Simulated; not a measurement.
Consider these faces of quartz-type GeO2 (a metastable polymorph), relaxed from ideal cuts in 1x1 cells: (0001), (10-10), (10-11).

Calculation: PBE (plane waves to 420 eV, PAW).

**Question.** Order them by surface energy (lowest first) at the level PBE.

**Answer.** (0001) (0.40 J/m²), (10-11) (0.64 J/m²), (10-10) (1.03 J/m²)
